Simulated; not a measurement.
## Convergence test for HfO₂ (P4_2/nmc, 6 atoms in the cell)

```
CELL_PARAMETERS angstrom
      3.58079     0.00000     0.00000
      0.00000     3.58079     0.00000
      0.00000     0.00000     5.20496
ATOMIC_POSITIONS crystal
  Hf 0.50000 0.50000 0.50000
  Hf 0.00000 0.00000 0.00000
  O  0.00000 0.50000 0.69721
  O  0.00000 0.50000 0.19721
  O  0.50000 0.00000 0.80279
  O  0.50000 0.00000 0.30279
```

Level of theory: PBE0, PAW files made with PBE (plane waves).

The starting cell comes from a database of computed structures (which also holds hypothetical and non-ambient phases and stackings), without a prior relaxation at this level. Its lattice was rescaled by a random factor within 2.5 % of one. Spin-orbit coupling is off. The program's pressure includes its estimate of the finite-basis (Pulay) stress.

Held fixed: basis.ecutwfc = 420 eV; hamiltonian.xc = pbe0; hamiltonian.pseudopotentials = {kind: paw} (the program's default PAW files); scf.occupations.method = gaussian; scf.occupations.width = 0.01 eV.

One setting was refined from run 1 to run 5; energies are per atom, relative to the last run.

| run | ΔF (meV/atom) | pressure (GPa) | largest force (eV/Å) | gap on the mesh (eV) | k-points | iterations |
|---|---|---|---|---|---|---|
| 1 | 35.7 | 0.11 | 0.115 | 7.106 | 6 | 21 |
| 2 | 6.2 | -0.76 | 0.004 | 7.103 | 6 | 21 |
| 3 | 0.13 | -0.93 | 0.007 | 7.116 | 12 | 20 |
| 4 | -0.01 | -0.92 | 0.008 | 7.095 | 18 | 20 |
| 5 | 0.00 | -0.93 | 0.008 | 7.102 | 30 | 20 |

The setting refined was kpoints.mp_grid.grid, over 2 2 2, 3 3 2, 4 4 3, 5 5 4, 6 6 5.

Keys are those of the program.
